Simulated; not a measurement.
A periodic model of amorphous B18Li24O39:

```yaml
crystal:
  lattice:
    - [9.70047, -0.01211, 0.03178]
    - [-0.01211, 9.37114, 0.22303]
    - [0.03178, 0.22303, 9.27380]
  atoms:
    - { symbol: B, position: [0.89438, 0.01641, 0.67351] }
    - { symbol: B, position: [0.13612, 0.91884, 0.93348] }
    - { symbol: B, position: [0.06317, 0.98814, 0.46975] }
    - { symbol: B, position: [0.32856, 0.37419, 0.60724] }
    - { symbol: B, position: [0.29923, 0.63095, 0.66170] }
    - { symbol: B, position: [0.81876, 0.78778, 0.24465] }
    - { symbol: B, position: [0.53615, 0.64245, 0.05249] }
    - { symbol: B, position: [0.93343, 0.23319, 0.41317] }
    - { symbol: B, position: [0.13228, 0.37033, 0.01902] }
    - { symbol: B, position: [0.43198, 0.10300, 0.21570] }
    - { symbol: B, position: [0.78145, 0.58428, 0.09747] }
    - { symbol: B, position: [0.79587, 0.55510, 0.81447] }
    - { symbol: B, position: [0.58433, 0.42853, 0.89957] }
    - { symbol: B, position: [0.43617, 0.82239, 0.20605] }
    - { symbol: B, position: [0.87524, 0.33318, 0.07734] }
    - { symbol: B, position: [0.43113, 0.43742, 0.37110] }
    - { symbol: B, position: [0.26275, 0.53555, 0.17910] }
    - { symbol: B, position: [0.63388, 0.98931, 0.72997] }
    - { symbol: Li, position: [0.42298, 0.33395, 0.11343] }
    - { symbol: Li, position: [0.33331, 0.35901, 0.85335] }
    - { symbol: Li, position: [0.23038, 0.72199, 0.40939] }
    - { symbol: Li, position: [0.41328, 0.84570, 0.86874] }
    - { symbol: Li, position: [0.82827, 0.77338, 0.56972] }
    - { symbol: Li, position: [0.94394, 0.04877, 0.09935] }
    - { symbol: Li, position: [0.84729, 0.83455, 0.93870] }
    - { symbol: Li, position: [0.62307, 0.20513, 0.49534] }
    - { symbol: Li, position: [0.13512, 0.16659, 0.75902] }
    - { symbol: Li, position: [0.20767, 0.00061, 0.24941] }
    - { symbol: Li, position: [0.72652, 0.01917, 0.30426] }
    - { symbol: Li, position: [0.41433, 0.09012, 0.73973] }
    - { symbol: Li, position: [0.99952, 0.50776, 0.26897] }
    - { symbol: Li, position: [0.62774, 0.12769, 0.01149] }
    - { symbol: Li, position: [0.00551, 0.49999, 0.56837] }
    - { symbol: Li, position: [0.03313, 0.67396, 0.76565] }
    - { symbol: Li, position: [0.24627, 0.11123, 0.01480] }
    - { symbol: Li, position: [0.05778, 0.74913, 0.10821] }
    - { symbol: Li, position: [0.67901, 0.31800, 0.27529] }
    - { symbol: Li, position: [0.18815, 0.26509, 0.37343] }
    - { symbol: Li, position: [0.20053, 0.85968, 0.66346] }
    - { symbol: Li, position: [0.82737, 0.25343, 0.82342] }
    - { symbol: Li, position: [0.61536, 0.64134, 0.35387] }
    - { symbol: Li, position: [0.47303, 0.86069, 0.52368] }
    - { symbol: O, position: [0.35796, 0.49222, 0.68904] }
    - { symbol: O, position: [0.82122, 0.90553, 0.15208] }
    - { symbol: O, position: [0.17399, 0.62268, 0.23940] }
    - { symbol: O, position: [0.64678, 0.63824, 0.14208] }
    - { symbol: O, position: [0.86962, 0.59368, 0.69521] }
    - { symbol: O, position: [0.97278, 0.93268, 0.57904] }
    - { symbol: O, position: [0.16306, 0.63535, 0.61847] }
    - { symbol: O, position: [0.31524, 0.18687, 0.21558] }
    - { symbol: O, position: [0.79999, 0.19666, 0.39676] }
    - { symbol: O, position: [0.76703, 0.78353, 0.38088] }
    - { symbol: O, position: [0.23606, 0.98159, 0.84069] }
    - { symbol: O, position: [0.17691, 0.91442, 0.43886] }
    - { symbol: O, position: [0.99487, 0.36362, 0.42363] }
    - { symbol: O, position: [0.30960, 0.24501, 0.66978] }
    - { symbol: O, position: [0.31626, 0.39979, 0.45719] }
    - { symbol: O, position: [0.70794, 0.43282, 0.81761] }
    - { symbol: O, position: [0.77572, 0.42774, 0.12357] }
    - { symbol: O, position: [0.57076, 0.02916, 0.60223] }
    - { symbol: O, position: [0.45289, 0.76825, 0.34034] }
    - { symbol: O, position: [0.39292, 0.49149, 0.23270] }
    - { symbol: O, position: [0.93620, 0.14326, 0.71253] }
    - { symbol: O, position: [0.84191, 0.20794, 0.02459] }
    - { symbol: O, position: [0.88117, 0.65729, 0.18878] }
    - { symbol: O, position: [0.40004, 0.96318, 0.17390] }
    - { symbol: O, position: [0.51738, 0.30623, 0.93421] }
    - { symbol: O, position: [0.37425, 0.75197, 0.67785] }
    - { symbol: O, position: [0.01051, 0.38722, 0.09700] }
    - { symbol: O, position: [0.77679, 0.93964, 0.72725] }
    - { symbol: O, position: [0.52572, 0.56037, 0.93544] }
    - { symbol: O, position: [0.81191, 0.62591, 0.94228] }
    - { symbol: O, position: [0.56224, 0.41785, 0.40742] }
    - { symbol: O, position: [0.56440, 0.14624, 0.22754] }
    - { symbol: O, position: [0.43674, 0.74537, 0.07482] }
    - { symbol: O, position: [0.15705, 0.27483, 0.92169] }
    - { symbol: O, position: [0.23983, 0.46538, 0.04902] }
    - { symbol: O, position: [0.56794, 0.99028, 0.85919] }
    - { symbol: O, position: [0.03866, 0.11935, 0.39725] }
    - { symbol: O, position: [0.11970, 0.96580, 0.07337] }
    - { symbol: O, position: [0.05105, 0.81020, 0.89462] }
```

Methods: PBE, scalar-relativistic without spin-orbit coupling; r2SCAN, scalar-relativistic without spin-orbit coupling; HSE06, scalar-relativistic without spin-orbit coupling. Neutral PBE cell, which sets geometry, pressure and energy: sampling: a 2×2×2 Γ-centred mesh; Fermi-Dirac width 0.02 eV; no spin polarisation. Exact exchange is cut at the faces of this 9 Å cell, which leaves hybrid gaps a finite-size error.

The cell was made by melting and quenching with the CHGNet potential and then relaxed with DFT. O atoms were pushed apart under 1.9 Å during the dynamics, to hinder bonds among them. The hot cell started wider than the set density and was brought back towards it in steps. It is the lowest in DFT energy of 2 quenches. It is a model cell: composition and starting density were chosen by hand, and all elements were melted together. No dispersion term was used. Its density started from a set value of 1.96 and ended at 1.94 g/cm³. The quench (nominally 260 K/ps over its main leg) was far faster than any real one, so the model tends to hold more defects than a real film. One small periodic cell is one sample of the glass; other quenches scatter about these values. Volume and shape were free in the relaxation.

### Question
Give the pressure, the energy against reference phases and the spacing of the highest filled and lowest empty levels.

### Answer

The pressure on a 2×2×2 Γ-centred mesh comes out as -0.01 GPa and the largest force and stress component on that mesh (the relaxation ran on the zone centre alone) comes out as 0.03 eV/Å and 0.0 GPa. The energy relative to B2O3 (P3_121) + Li2O (Fm-3m) (lowest mix at this level among the phases computed, not always the ambient ones) is -0.135 eV/atom and the level gap on a 2×2×2 Γ-centred mesh (PBE) is 4.48 eV. The level gap at the zone centre (PBE) comes out as 4.51 eV and the level gap at the zone centre (r2SCAN) comes out as 4.95 eV. The level gap at the zone centre (HSE06) is 6.14 eV and the distance between the nearest levels spread over more than a fifth of the atoms or a third of the atoms of their main element (six at least) (PBE, zone centre) is 5.19 eV.

### Question
At PBE and the zone centre, how localised are the states just below and above the Fermi level (participation number: the atoms over which a state spreads)?

### Answer
The highest filled state is spread over 5.3 atoms' worth, largest on O52, with weights by element (charge in smoothed Voronoi cells) O 0.91, Li 0.07, B 0.02. The lowest empty state is spread over 60.8 atoms' worth, largest on Li40, with weights by element (charge in smoothed Voronoi cells) O 0.41, Li 0.38, B 0.20.

At PBE the levels at the filled edge of the gap are localised (band-tail or defect states), and the nearest spread-out levels lie 5.2 eV apart at the zone centre.

Cut-offs for bonds: B-B 1.97 Å, B-Li 2.35 Å, B-O 1.68 Å, Li-Li 2.86 Å, Li-O 2.52 Å, O-O 1.58 Å. Two cations that share two anions don't count as bonded, nor two that share one unless they lie closer than B-B 1.80 Å, B-Li 2.29 Å, Li-Li 2.78 Å.
